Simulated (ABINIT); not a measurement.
## Several settings converged on PbO (P4mm, 4 atoms in the cell)

```
PbO
1.0
    3.99194     0.00000     0.00000
    0.00000     3.99194     0.00000
    0.00000     0.00000     5.03506
Pb O
2 2
Cartesian
  1.99597   0.00000   3.90182
  0.00000   1.99597   1.18324
  1.99597   1.99597   0.00000
  0.00000   0.00000   0.00000
```

Base method: PBE, PAW (JTH v2.0 PBE PAW) (plane waves; ABINIT).

Base settings: pseudos = [Pb.GGA_PBE-JTH.xml, O.GGA_PBE-JTH.xml]; ecut = 24 Ha; pawecutdg = 48 Ha; pawxcdev = 0; ixc = 11; occopt = 3; tsmear = 0.02 eV; ngkpt = 3 3 2; nshiftk = 1; shiftk = 0 0 0.

The count of work is k-points × plane waves × bands × iterations; it is no time. Core times come from one kind of shared machine, to one figure; runs under 30 s give none.

**The k-point mesh**

Only quantities that move along the ladder and can be compared are tabulated.

| ngkpt | free energy less the last step's (meV/atom) | pressure (GPa) | largest difference of a force vector from the last step's (eV/Å) | gap on the mesh (eV) | count of work / last | core time / last (rough) |
|---|---|---|---|---|---|---|
| 2 2 1 | 58.19 | 4.38 | 0.346 | 1.380 | 0.018 | – |
| 3 3 2 | 0.00 | 5.01 | 0.037 | 1.847 | 0.081 | 0.07 |
| 3 3 3 | -0.14 | 4.97 | 0.044 | 1.878 | 0.072 | 0.07 |
| 4 4 4 | 1.14 | 5.04 | 0.004 | 1.409 | 0.32 | 0.3 |
| 5 5 4 | 0.06 | 5.02 | 0.001 | 1.844 | 0.35 | 0.2 |
| 7 7 5 | -0.01 | 5.01 | 0.000 | 1.639 | 0.51 | 0.7 |
| 8 8 6 | 0.00 | 5.01 | 0.000 | 1.387 | 1.0 | 1 |

Coarsest ngkpt that holds the pressure within 0.2 GPa of the last step, with all finer ones: 3 3 2, at 0.081 of the last step's count of work and about 0.07 of the last step's time; the step before is off by 0.63 GPa.

Coarsest ngkpt that holds the free energy within 1 meV/atom of the last step, with all finer ones: 5 5 4, at 0.35 of the last step's count of work and about 0.2 of the last step's time; the step before is off by 1.1 meV/atom.

Coarsest ngkpt that holds the forces within 0.005 eV/Å of the last step, with all finer ones: 4 4 4, at 0.32 of the last step's count of work and about 0.3 of the last step's time; the step before is off by 0.044 eV/Å.

The gap on the mesh jumps up and down from mesh to mesh; it is no smooth measure of convergence.

**The SCF threshold**

In this ladder: tolvrs = default.

The mesh stays at the base's, so the ladder's end is converged at best in this setting alone.

Only quantities that move along the ladder and can be compared are tabulated; the gap is left out on so coarse a mesh.

| toldfe | pressure (GPa) | largest difference of a force vector from the last step's (eV/Å) | core time / last (rough) |
|---|---|---|---|
| 0.0037 Ha | 1.67 | 0.095 | 0.3 |
| 3.7e-05 Ha | 5.34 | 0.052 | 0.5 |
| 3.7e-07 Ha | 5.02 | 0.002 | 1.0 |
| 3.7e-09 Ha | 5.01 | 0.000 | 1 |

Coarsest toldfe that holds the pressure within 0.2 GPa of the last step, with all finer ones: 3.7e-07 Ha; the step before is off by 0.33 GPa.

Coarsest toldfe that holds the forces within 0.02 eV/Å of the last step, with all finer ones: 3.7e-07 Ha; the step before is off by 0.052 eV/Å.

On the base run: the starting cell has typed, rounded lattice constants, without a prior relaxation at this level. Its lattice was rescaled by up to half a per cent. One atom was moved a little off its site on purpose. Spin-orbit coupling is off. In the base run, with a pressure of about 5 GPa the cell is away from its equilibrium volume at this level. In the base run, forces exceed 1 eV/Å. Another mesh or the band path of this cell gives a smaller gap, so this value is not converged in the mesh.

Left out of this page: 1 run of the series failed or unconverged.
